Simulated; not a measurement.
The parent structure is BaLiF3 in the cubic perovskite structure (space group Pm-3m, No. 221; a = 3.958 Å; a cell from a computed database, its experimental status unchecked).

Modification: cell and atoms relaxed at a pressure of 0.7 GPa.

Levels (PAW): PBEsol (420 eV, no spin-orbit coupling); HSE06 (420 eV, scalar-relativistic without spin-orbit coupling).

The geometry is relaxed with PBEsol.

```
Item               Value
---------------  -------
PBEsol band gap  6.63 eV
```

With HSE06 at the same geometry, the band gap rises by 2.16 eV to 8.79 eV.

Single points use the geometry relaxed with PBEsol. Load acts through the strain it causes; cell and atoms are relaxed under it. No phonon test of stability was made. Many cubic perovskites are stable only at high temperature; tilts and polar distortions were not tested.
